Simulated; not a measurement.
**Ge3N4 (P6₃/m, No. 176; cell taken from a computed entry)**

All values below come from r²SCAN (plane waves, PAW).

Settings: plane-wave cutoff 600 eV, 6×6×12 k mesh (along the axes of the cell as run), finite displacements, scalar-relativistic PAW data made under PBE.

Cell: relaxed at this level.

```json
{
 "electronic dielectric constant ε∞ (mean over three axes)": "4.78",
 "dielectric constant ε0 (ions relaxed) (mean over three axes)": "9.33"
}
```

Note: the relaxation could not lower the start's symmetry, so the cell can be a saddle point above a distorted one.

It cost very roughly 4 core-hours of CPU time.
